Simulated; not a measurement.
(BeTe)14/(ZnSe)4 zinc blende (001) superlattice on GaAs, space group Pmm2.

```
CELL_PARAMETERS angstrom
      4.06417     0.00000     0.00000
      0.00000     4.06417     0.00000
      0.00000     0.00000    50.62117
ATOMIC_POSITIONS crystal
  Be 0.00000 0.00000 0.99879
  Te 0.50000 0.00000 0.02642
  Be 0.50000 0.50000 0.05400
  Te 0.00000 0.50000 0.08165
  Be 0.00000 0.00000 0.10929
  Te 0.50000 0.00000 0.13694
  Be 0.50000 0.50000 0.16459
  Te 0.00000 0.50000 0.19223
  Be 0.00000 0.00000 0.21988
  Te 0.50000 0.00000 0.24753
  Be 0.50000 0.50000 0.27518
  Te 0.00000 0.50000 0.30282
  Be 0.00000 0.00000 0.33047
  Te 0.50000 0.00000 0.35812
  Be 0.50000 0.50000 0.38577
  Te 0.00000 0.50000 0.41341
  Be 0.00000 0.00000 0.44106
  Te 0.50000 0.00000 0.46870
  Be 0.50000 0.50000 0.49635
  Te 0.00000 0.50000 0.52399
  Be 0.00000 0.00000 0.55163
  Te 0.50000 0.00000 0.57927
  Be 0.50000 0.50000 0.60692
  Te 0.00000 0.50000 0.63455
  Be 0.00000 0.00000 0.66219
  Te 0.50000 0.00000 0.68983
  Be 0.50000 0.50000 0.71757
  Te 0.00000 0.50000 0.74481
  Zn 0.00000 0.00000 0.77776
  Se 0.50000 0.00000 0.80604
  Zn 0.50000 0.50000 0.83434
  Se 0.00000 0.50000 0.86256
  Zn 0.00000 0.00000 0.89079
  Se 0.50000 0.00000 0.91902
  Zn 0.50000 0.50000 0.94723
  Se 0.00000 0.50000 0.97579
```

Method: PBE (plane waves to 420 eV, PAW). No spin–orbit coupling; with elements this heavy it can move edges by tenths of an eV. Its k-point mesh 6×6×1, Fermi–Dirac width 0.01 eV.

List the levels next to the gap at Γ of this cell's own (folded) zone, from the top of the valence band (the table ends after a fixed count of bands, which can cut a degenerate set).


```json
[
 {"band": "v4", "E − E_v (eV)": "-0.191"},
 {"band": "v3", "E − E_v (eV)": "-0.140"},
 {"band": "v2", "E − E_v (eV)": "-0.055"},
 {"band": "v1", "E − E_v (eV)": "0.000"},
 {"band": "c1", "E − E_v (eV)": "1.438"},
 {"band": "c2", "E − E_v (eV)": "1.898"},
 {"band": "c3", "E − E_v (eV)": "1.924"},
 {"band": "c4", "E − E_v (eV)": "1.969"}
]
```
